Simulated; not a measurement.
# Ge2Sb2Te5: isotropic strain +1.88 %

The parent structure is Ge₂Sb₂Te₅ in the ordered Kooi stacking, Te–Sb–Te–Ge–Te–Ge–Te–Sb–Te (space group P-3m1, No. 164; a = 4.2933 Å, c = 17.6342 Å).

One thing is altered: every lattice vector is stretched by 1.88 %, atoms relaxed at fixed cell.

The values are results of an electronic-structure code, PBE without a dispersion correction (which can matter for the weakly bound Te–Te gap between the blocks), PAW, cutoff 420 eV, spin-orbit coupling left out, not measurements. Γ-centred 9×9×2 mesh, Fermi–Dirac width 0.05 eV.

```json
[
 {"quantity": "volume per atom", "base": "31.28 Å³", "changed": "33.07 Å³", "shift": "+1.797 Å³"},
 {"quantity": "energy relative to the base (free energy F)", "base": "0 meV/atom", "changed": "+6.6 meV/atom", "shift": "+6.6 meV/atom"},
 {"quantity": "pressure (mean of the normal stresses, compression positive)", "base": "0.00 GPa", "changed": "-1.08 GPa", "shift": "-1.08 GPa"},
 {"quantity": "band gap", "base": "0.53 eV", "changed": "0.61 eV", "shift": "+0.08 eV"},
 {"quantity": "gap character", "base": "indirect, Γ → K–Γ (88 % along)", "changed": "indirect, Γ–M (29 % along) → Γ", "shift": "–"},
 {"quantity": "smallest direct gap", "base": "0.58 eV", "changed": "0.73 eV", "shift": "+0.156 eV"},
 {"quantity": "width of the top valence band", "base": "0.83 eV", "changed": "0.43 eV", "shift": "-0.40 eV"},
 {"quantity": "electron mass", "base": "–", "changed": "0.90 mₑ along c, 0.10 mₑ across (at Γ)", "shift": "–"},
 {"quantity": "largest internal atomic displacement", "base": "–", "changed": "0.228 Å", "shift": "–"}
]
```

Spin-orbit coupling, missing from the scalar runs, can matter with Sb and Te. Masses are band curvatures over ±0.01 Å⁻¹ around the edge. Whether these cells are dynamically stable was not tested.
